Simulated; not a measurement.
Structure of liquid or glassy (it is in mid-quench) Ti$_{30}$O$_{57}$ (periodic cell): The frame is taken from the quench, at a set temperature of 1885 K (mean kinetic temperature of the ramp that ends there 2021 K), run with the CHGNet potential and a short-range wall. O atoms were pushed apart under 1.9 Å during the dynamics, to hinder bonds among them. The volume is set by the preparation, not predicted. It is a model cell: composition and starting density were chosen by hand, and all elements were melted together. Formal charges leave 6 electrons over. Levels lie close to the Fermi energy in this frame, and no moments were tried. The stretch lasted under a few ps.

```xyz
87
Lattice="10.4834 0.0000 0.0000 0.0000 10.4834 0.0000 0.0000 0.0000 10.4834" Properties=species:S:1:pos:R:3 pbc="T T T"
Ti     0.7960     5.5921     1.2208
Ti     5.7226     3.9563     7.6828
Ti     8.3414    10.2281     7.8007
Ti     1.5598     5.8375     4.5620
Ti     3.8899     7.8478     3.3792
Ti     7.0534     7.8335     4.7712
Ti     1.6538    10.0611     3.9722
Ti     1.9571     0.3146     1.0097
Ti     1.0415     3.1670     4.4829
Ti    10.1667     3.0880     7.1305
Ti     9.7635     7.6974     3.4714
Ti     4.4515     4.7665     5.0710
Ti     0.2428     1.2045     9.1271
Ti     2.3486     3.5208     9.2233
Ti     8.6647     5.1463     9.4186
Ti     0.1013     8.9030     6.6747
Ti     2.8173     7.6162     0.2886
Ti     5.5712     0.1884     3.7217
Ti     5.3538     0.9154     8.9528
Ti     9.0925     3.4404     1.9512
Ti     8.7864     8.2654    10.4812
Ti     6.6818     3.2591     3.9332
Ti     5.1617     9.1575     6.6486
Ti     9.1833    10.3214     1.7557
Ti     6.0592     8.9894     0.9629
Ti     2.7503     9.4061     8.1998
Ti     2.7337     6.4195     7.8978
Ti     4.9215     2.7063     1.8533
Ti     6.0139     4.0770    10.4022
Ti     8.7561     0.8847     4.7817
O      6.5600     1.9973     2.6703
O      8.6036     8.7015     7.2422
O      3.2661     1.6641     1.9238
O      3.5366     6.3832     4.1964
O      7.1328     7.5912     0.4996
O      9.5465     0.0465     6.0951
O      3.9080     0.3949     8.0744
O      3.8331     5.7119     6.8257
O      5.0653     1.8808     4.3682
O      1.4481     2.2225     8.0268
O      5.8451     9.9324     9.9203
O      3.2757     6.9017     2.1176
O     10.0463     4.7162     0.1707
O      4.6647     9.9821     5.1437
O      8.5275    10.0404     9.7925
O      4.7837     4.4766     0.9552
O      6.9018     5.0170     8.9544
O      3.7543     6.9472     9.4375
O      1.4300     7.7675     7.8108
O      7.2936    10.0696     1.6080
O      5.9016     2.2862     0.3174
O      0.2166     3.4847     2.5412
O      1.2781     1.4421     4.6634
O      2.4630     9.3895    10.1798
O      6.5567     2.4451     8.1911
O      9.2574     1.8192     8.2596
O      7.1966     9.6692     3.9279
O      4.6926     9.4704     2.2110
O      9.0520     4.3451     7.7727
O      1.9329     4.5482     0.3838
O      1.9339     1.7823    10.1753
O      9.9522     9.4481     3.4512
O      2.1825     9.4236     2.2643
O      9.4980     2.4893     5.2870
O      1.5924     4.9971     8.2060
O      6.6536    10.3604     7.3303
O      0.8728    10.1876     8.0777
O      8.2004     7.0857     3.4842
O      0.7341     4.5294     5.8657
O     10.4771     0.5210     0.7529
O      5.4815     4.7285     3.6356
O      6.0510     7.5555     6.3403
O      9.1504     1.4694     2.7977
O      2.8290     8.9989     4.6019
O      9.6382     7.9597     1.6458
O      8.1108     4.4765     2.9759
O      0.5383     5.9560     3.0395
O      7.6925     4.5318     0.8079
O      9.1134     6.8508     9.4325
O      1.1406     7.2607     0.2216
O      0.6679     7.4708     5.1872
O      5.6450     7.6899     3.7986
O      3.0136     3.6748     4.6649
O      6.0253     3.9484     5.9672
O      3.7430     8.4216     6.9767
O      4.2573     3.6679     8.9016
O      7.1009     1.6016     5.2709
```

All values below come from PBE, scalar-relativistic without spin-orbit coupling (plane waves to 420 eV, PAW). Sampling: the zone centre alone; Fermi-Dirac width 0.1 eV; no spin polarisation. One k-point is coarse where levels lie close to the Fermi energy, as here: forces can move by some tenths of an eV/Å on a denser mesh.

Task: What static pressure (without the ions' kinetic part) does the frame have on this sampling and cutoff?

Result: 2.36 GPa

Task: Give the forces on the atoms.

Result: 
```
atom     Fx     Fy     Fz
----  -----  -----  -----
Ti1    0.14  -0.92  -2.74
Ti2    1.55  -0.58   2.22
Ti3   -0.26   3.78   1.84
Ti4    0.51   0.99   1.98
Ti5   -0.11   4.96   0.31
Ti6   -0.91   2.02  -1.13
Ti7   -1.04   0.52   0.12
Ti8    1.92   1.77  -0.34
Ti9   -0.42  -0.35  -1.14
Ti10  -0.41   1.42  -1.75
Ti11   3.93  -2.75   0.07
Ti12  -2.47   0.32  -0.25
Ti13   2.50  -1.65   0.94
Ti14  -0.11   0.79   0.58
Ti15   0.43  -0.74   1.16
Ti16   1.07  -1.84   0.21
Ti17   0.10   0.85   3.11
Ti18   0.56   1.93   0.94
Ti19   3.34   1.31   0.17
Ti20  -2.77   0.22  -0.27
Ti21  -1.42  -1.72  -0.07
Ti22   0.68  -0.74   2.56
Ti23   5.85   2.19  -1.30
Ti24  -1.20   0.93   3.17
Ti25   0.25   1.03   0.75
Ti26  -3.29   0.47   1.37
Ti27  -1.89   0.19   1.92
Ti28  -3.49  -1.66   1.35
Ti29   4.15   0.37  -1.42
Ti30  -2.99   2.05  -2.26
O31    0.28   0.50  -1.88
O32    1.93  -4.26  -0.98
O33    1.34  -0.24  -0.73
O34   -2.00  -4.23   4.87
O35    0.08   0.31  -0.23
O36    0.95  -1.40   1.73
O37   -0.25  -0.35  -0.51
O38    2.39  -2.03  -2.60
O39   -1.45   0.32  -1.73
O40   -2.25   2.22  -1.55
O41   -1.57   0.68  -0.96
O42   -1.34  -0.38  -6.33
O43   -0.78  -0.60   1.01
O44    1.68   0.38   0.01
O45    1.31  -1.06  -0.81
O46   -1.98  -0.18   2.91
O47   -3.12   0.13  -1.95
O48    0.14  -0.30  -0.84
O49   -0.25   1.31  -1.06
O50    1.23   0.05  -0.55
O51   -1.14  -1.24  -0.58
O52    2.77   0.51   1.81
O53    1.16  -2.21  -0.55
O54    0.99   0.98  -0.58
O55   -1.98  -0.12   0.32
O56    0.41  -0.82  -0.22
O57    0.51  -0.49   2.79
O58    1.06   0.02   0.32
O59    1.20  -0.11  -0.06
O60    1.79  -0.57  -0.22
O61   -0.48   0.02   0.56
O62    1.05   3.95   0.81
O63   -1.61   1.05  -0.02
O64    1.87   2.24   1.56
O65    1.24  -1.21   1.42
O66   -2.35   0.08   1.06
O67   -0.47  -0.16  -0.06
O68   -2.01  -1.16   1.86
O69    0.12  -0.58  -1.86
O70    2.10   0.23  -1.69
O71    0.63  -1.35  -1.06
O72    1.16   0.92  -0.35
O73   -0.73  -0.97  -0.47
O74   -1.30  -0.46   0.07
O75   -0.51   1.39  -2.56
O76    0.29  -2.51   2.70
O77   -0.14   1.01   0.81
O78   -0.82  -1.29  -3.36
O79    0.43   1.03  -0.86
O80   -0.82  -2.01   0.45
O81   -1.45   0.18  -0.18
O82    0.82  -1.20  -0.68
O83   -1.17   1.49  -0.14
O84   -0.51   0.73  -1.64
O85   -4.79  -2.64   2.17
O86   -0.84  -0.25  -0.29
O87    2.96  -0.55  -1.22
```
(forces in eV/Å)
